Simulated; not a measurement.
Base system: MoSe2 in the 2H-MoS2 type structure (space group P6_3/mmc, No. 194; a = 3.305 Å, c = 13.091 Å; layered, stacked along the Cartesian z axis).

All numbers come from r2SCAN+rVV10, PAW, 500 eV (no SOC), earlier PAW set.

Before the change:

| Item | Value |
|---|---|
| Gap character | indirect, Γ → k = (0.182, 0.182, 0) in the run's primitive reciprocal basis |
| Shortest interatomic distance | 2.527 Å |
| c/a ratio | 3.961 |
| Hole mass | 1.2 mₑ along c, 0.83 mₑ across (at Γ) |

One thing is altered: a negative pressure, −1 GPa.

What happens to the gap character, shortest interatomic distance, c/a ratio and hole mass?

The gap character is still indirect, Γ → k = (0.182, 0.182, 0) in the run's primitive reciprocal basis; the shortest interatomic distance rises by 0.004 Å (2.527 Å → 2.531 Å); the c/a ratio rises by 0.088, from 3.961 to 4.049; the hole mass becomes 1.0 mₑ along c, 0.96 mₑ across (at Γ) (base: 1.2 mₑ along c, 0.83 mₑ across (at Γ)).

Load acts through the strain it causes; cell and atoms are relaxed under it. Masses are band curvatures over ±0.01 Å⁻¹ around the edge. Whether these cells are dynamically stable was not tested.
